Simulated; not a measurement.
The reference is LiF in the rock salt structure (space group Fm-3m, No. 225; a = 4.0680 Å). Axes: x, y, z lie along the cube axes.

Method: PBE (PAW, no spin-orbit coupling).

Strains are applied to the cell and any free atomic positions relax; under biaxial strain the out-of-plane vector relaxes too.

One change was made to it. Results:

```json
[
 {"quantity": "band gap", "base": "8.83 eV", "after": "9.03 eV"},
 {"quantity": "volume per atom", "base": "8.42 Å³", "after": "8.15 Å³"},
 {"quantity": "electron mass", "base": "0.86 mₑ (at Γ)", "after": "0.88 mₑ (at Γ)"},
 {"quantity": "pressure (mean of the normal stresses, compression positive)", "base": "0.00 GPa", "after": "2.80 GPa"}
]
```

Question: Name the change that was made.
A) biaxial strain +3.00 %, plane normal [001], relaxed out of plane
B) biaxial strain −3.00 %, plane normal [001], relaxed out of plane
C) biaxial strain −2.00 %, plane normal [001], relaxed out of plane

Answer: B, biaxial strain −3.00 %, plane normal [001], relaxed out of plane. For comparison, the band gap in the other runs: biaxial strain −2.00 %, plane normal [001], relaxed out of plane gives 8.97 eV; biaxial strain +3.00 %, plane normal [001], relaxed out of plane gives 8.48 eV.

Effective masses come from finite differences of ±0.01 Å⁻¹. Whether these cells are dynamically stable was not tested.
